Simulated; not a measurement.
# One base run on Ba₂ZnN₂ (I4/mmm, 5 atoms in the cell) and variants with one or two settings moved

```xyz
5
Lattice="-2.0984 2.0984 6.4919 2.0984 -2.0984 6.4919 2.0984 2.0984 -6.4919" Properties=species:S:1:pos:R:3 pbc="T T T"
Ba     0.0000     0.0000     8.5007
Ba     0.0000     0.0000     4.4830
Zn     0.0000     0.0000     0.0000
N      0.0000     0.0000    11.1568
N      0.0000     0.0000     1.8269
```

Base run A: PBE0, default PAW files made with PBE run with an electronic-structure code, self-consistent single point.

Its settings: basis.ecutwfc = 420 eV; kpoints.mp_grid.grid = 4 4 4; hamiltonian.xc = pbe0; hamiltonian.pseudopotentials = {kind: paw} (the program's default PAW files); scf.occupations.method = gaussian; scf.occupations.width = 0.05 eV.

The starting cell comes from a database of computed structures (which also holds hypothetical and non-ambient phases and stackings), without a prior relaxation at this level. The program's pressure includes its estimate of the finite-basis (Pulay) stress.

ΔF is the free energy per atom less that of run A. A dash stands where there is no value to compare (another energy zero or no entropy term, no result, no spin, no clean gap, or a mesh too coarse for one). Total energies depend on the potentials, the functional and any Hubbard or dispersion term, so they are compared only between runs that share all of them.

Run A gave: pressure (GPa) -1.17; largest force (eV/Å) 0.299; gap on the mesh (eV) 1.956; k-points 13.

Runs:
- B: hamiltonian.xc: pbe0 → pbesol [PBEsol]
- C: hamiltonian.xc: pbe0 → hse06 [HSE06]
- D: kpoints.mp_grid.grid: 4 4 4 → 2 2 2
- E: kpoints.mp_grid.grid: 4 4 4 → 3 3 3 (this mesh misses the k-point of A's lowest empty level, so its gap on the mesh comes out too wide)
- F: scf.convergence.dr2_threshold: default (1e-07 eV) → 1e-12 eV
- G: basis.precision: default → f64
- H: scf.mixing.algorithm: default (the program chose MSR1) → anderson; scf.mixing.beta: default → 0.05
- I: scf.exx.singularity: default → wigner_seitz (the results match A's, so the default appears to be this same treatment here; this is no test of other treatments)

Problem. What does run B change against A?

Solution. The pressure goes from -1.17 to -2.87 GPa, the largest force goes from 0.299 to 0.221 eV/Å and the gap on the mesh goes from 1.956 to 0.472 eV.

```csv
run,ΔF (meV/atom),pressure (GPa),largest force (eV/Å),gap on the mesh (eV),k-points
A,0.00,-1.17,0.299,1.956,13
B,–,-2.87,0.221,0.472,13
C,–,-1.13,0.306,1.273,13
D,35.1,-1.39,0.457,1.972,4
E,4.3,-1.14,0.300,2.398,6
F,0.00,-1.17,0.299,1.956,13
G,0.00,-1.17,0.299,1.956,13
H,0.00,-1.17,0.299,1.956,13
I,–,-1.17,0.299,1.956,13
```

Left out of this page: 1 run of the series stopped by limits of time or memory.

Keys are those of the program.
